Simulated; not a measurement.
A run: Ge with a change (P = 0.7 GPa); PBE-D3(BJ) (plane waves to 420 eV, PAW, without spin-orbit coupling).

Input:

Input:
```yaml
crystal:
  lattice:
    - [0, 2.8455454526, 2.8455454526]
    - [2.8455454526, 0, 2.8455454526]
    - [2.8455454526, 2.8455454526, 0]
  atoms:
    - { symbol: Ge, position: [0.5, 0.5, 0.5] }
    - { symbol: Ge, position: [0.75, 0.75, 0.75] }
basis: { ecutwfc: 420, ecutrho_ratio: 4, xc_grid: 2, fft_grid_basis: typed }
kpoints: { mp_grid: { grid: [10, 10, 10] } }
hamiltonian:
  xc: pbe
  dispersion: d3bj
  pseudopotentials: { kind: paw }
scf: { occupations: { method: fermi_dirac, width: 0.05 } }
relax: { f_tol: 0.01, max_steps: 60, cell: { stress_tol: 0.02, p_target: 0.7 } }
output: { forces: true, stress: true }
checkpoint: { write: state.ck, write_every: 1000 }
```

Output (explanatory and most iteration lines left out):

```
Relaxation: its limit of steps is 60 (relax.max_steps)
Pseudopotential: Ge, paw, valence charge 14
Crystal: 2 atoms, lattice volume = 46.081 Å³
Basis set: ecut = 420 eV, 893 PW (Γ), exchange–correlation on 54×54×54 points (8 copies of the dense FFT grid, shifted against one another)
Bands: 18, of which v1, the nominal top of the filled ones, is band 14 counted from 1 (13 counted from 0)
Symmetry: 48 space group operations
Space group: Fd-3m (ITA 227), of the structure as read, at distance tolerance 3.6e-5 Å
k-points: 47 of 1000
Functional: x = pbe(κ = 0.804, μ = 0.2195149727645171), c = pbe(β = 0.06672455060314922)
SCF iter   1: F=—  HF=-8590.536974 eV  |F-HF|=—  |Δ(HF+E_count)|=         —  Δρ=1.36e-3  dr2=9.62e-4  ethr=1.77e-3  ⟨swp⟩=6.0  Hψ=4038  notcnv=0
SCF iter   2: F=—  HF=-8590.536442 eV  |F-HF|=—  |Δ(HF+E_count)|=   5.32e-4  Δρ=1.07e-3  dr2=5.81e-4  ethr=3.44e-6  ⟨swp⟩=2.0  Hψ=1714  notcnv=0
SCF 1 converged in 7 iterations: F = -8590.536568 eV  dr2 = 4.37e-8
relax step   1: F+E_penalty+E_count = -8590.53656806 eV  Δ(F+E_penalty+E_count) = +0.000e0 eV  max|allowed force component| = 9.252e-18 eV/Å  Δτ_max = 0.0000 Å  P = +0.299 GPa  Ω = 46.081 Å³  (7 SCF iters, dr2 threshold 1.00e-7 eV, accepted)
[... steps on the carried basis left out ...]
relax step   4: F+E_penalty+E_count = -8590.53569117 eV  Δ(F+E_penalty+E_count) = +4.880e-5 eV  max|allowed force component| = 1.850e-17 eV/Å  Δτ_max = 0.0000 Å  P = +0.700 GPa  Ω = 45.801 Å³  stress off target by 1.02e-4 GPa  SCF on the basis re-selected at this cell (its energy is not comparable with the rows above)  (5 SCF iters)
SCF converged after 5 iterations
Free energy (F): -8590.535691 eV
Internal energy: -8590.535171 eV  (E = F + TS)
E sigma→0 (E₀):  -8590.535431 eV
Entropy (-TS):   -0.000520 eV (-0.260 meV/atom)
Fermi energy:    8.448421 eV
  E_disp       = -0.587410  (pairwise vdW)
--- Forces (eV/Å), atoms counted from 1 ---
  atom   1  Ge    -0.00000000     0.00000000     0.00000000
  atom   2  Ge    -0.00000000    -0.00000000    -0.00000000
--- Stress (GPa, compression-positive) ---
        0.699898      -0.000000      -0.000000
       -0.000000       0.699898      -0.000000
       -0.000000      -0.000000       0.699898
  P = ⅓ Tr σ = 0.6999 GPa (6.999 kbar)
--- Relaxed structure (3 steps of the walk, 3 accepted, 1 SCFs on fresh bases) ---
  cell:  # Å, volume = 45.8009 Å³
    - [-4.331066227961252e-34, 2.839758604675466, 2.839758604675466]
    - [2.839758604675466, -5.668601386596344e-34, 2.839758604675466]
    - [2.839758604675466, 2.839758604675466, -1.592303760279872e-34]
  atoms:
    - { symbol: Ge, position: [0.5, 0.5, 0.5] }
    - { symbol: Ge, position: [0.75, 0.75, 0.75] }
```

Relaxations can't break the symmetry they start with, and stability was not tested.
